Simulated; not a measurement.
Starting structure for a constructed model of the (0001) surface of hcp Mg, a layer of Rh in place of the second plane (bottom of the slab: a bare face, its two planes held).

```yaml
crystal:
  lattice:
    - [3.19902, 0.00000, 0.00000]
    - [-1.59951, 2.77043, 0.00000]
    - [0.00000, 0.00000, 29.00000]
  atoms:
    - { symbol: Mg, position: [0.66667, 0.33333, 0.27656] }
    - { symbol: Mg, position: [0.33333, 0.66667, 0.36585] }
    - { symbol: Mg, position: [0.66667, 0.33333, 0.45515] }
    - { symbol: Mg, position: [0.33333, 0.66667, 0.54444] }
    - { symbol: Rh, position: [0.66667, 0.33333, 0.63394] }
    - { symbol: Mg, position: [0.33333, 0.66667, 0.72344] }
```

Method: PBE (plane waves to 420 eV, PAW).

Slab: 6 atoms, 13.0 Å thick at the start; k 13x13x1, smearing 0.1 eV, dipole-corrected; 2 atoms held, the rest relaxed; start symmetry kept, larger cells not searched; no spin, no spin-orbit, no U. Held atoms (counted from 1): 1, 2.

Q: Which atoms move most when this structure relaxes, how far, and what energy is gained?

A: the energy falls by 1.29 eV. It is one candidate, not shown to be the stable structure of the face. Moves over a fifth of the largest (Å, atoms counted from 1):

```json
[
 {"atom": "Mg6", "Δx": "0.00", "Δy": "0.00", "Δz": "-1.33"},
 {"atom": "Rh5", "Δx": "0.00", "Δy": "0.00", "Δz": "-0.60"}
]
```

Path of the relaxation:

| step | E − E_final (eV) | largest force component (eV/Å) |
|---|---|---|
| 1 | 1.294 | 1.309 |
| 2 | 0.833 | 1.185 |
| 3 | 0.462 | 1.035 |
| 4 | 0.203 | 0.678 |
| 6 | 0.033 | 0.146 |
| 7 | 0.007 | 0.047 |
| 8 | 0.000 | 0.026 |
| 9 | 0.000 | 0.006 |
